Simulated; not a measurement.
A structure of ZnSn(P,As)2 alloy cell SnZnAsP (chalcopyrite start) off equilibrium:

```
CELL_PARAMETERS angstrom
      5.83218     0.00008     0.00167
      0.00008     5.83289    -0.00195
      0.00336    -0.00391    11.70940
ATOMIC_POSITIONS crystal
  Zn 0.00762 0.00753 0.00396
  Zn 0.50713 0.49416 0.50312
  Zn 0.00022 0.48610 0.25187
  Zn 0.50013 0.99899 0.74119
  Sn 0.99309 0.00642 0.50275
  Sn 0.49211 0.49359 0.00317
  Sn 0.49858 0.01306 0.25170
  Sn 0.00083 0.50105 0.74188
  P  0.27513 0.24865 0.62267
  As 0.77402 0.74963 0.12758
  As 0.75072 0.22549 0.87259
  As 0.24992 0.72735 0.37789
  P  0.22297 0.24925 0.12714
  P  0.72611 0.74971 0.62264
  P  0.75121 0.27417 0.37727
  As 0.25022 0.77485 0.87257
```

All values below come from PBE (plane waves to 420 eV, PAW). Scalar-relativistic, without spin–orbit coupling. Its k-point mesh 4×4×2, Fermi–Dirac width 0.01 eV.

Q: What forces act on the atoms (eV/Å, in the order given), and what is the pressure?

A: 
| atom | Fx | Fy | Fz |
|---|---|---|---|
| Zn1 | -0.063 | -0.093 | -0.118 |
| Zn2 | 0.057 | 0.034 | -0.046 |
| Zn3 | -0.048 | 0.060 | 0.101 |
| Zn4 | 0.036 | -0.063 | 0.071 |
| Sn5 | 0.069 | -0.139 | -0.092 |
| Sn6 | 0.031 | 0.162 | -0.157 |
| Sn7 | -0.001 | -0.178 | 0.110 |
| Sn8 | 0.005 | 0.079 | 0.207 |
| P9 | -0.303 | 0.064 | -0.046 |
| As10 | -0.072 | 0.017 | -0.008 |
| As11 | -0.017 | -0.096 | -0.006 |
| As12 | -0.011 | 0.058 | -0.062 |
| P13 | 0.243 | 0.059 | 0.062 |
| P14 | 0.164 | 0.020 | -0.030 |
| P15 | -0.079 | 0.010 | -0.011 |
| As16 | -0.010 | 0.008 | 0.024 |

Pressure: -0.52 GPa.
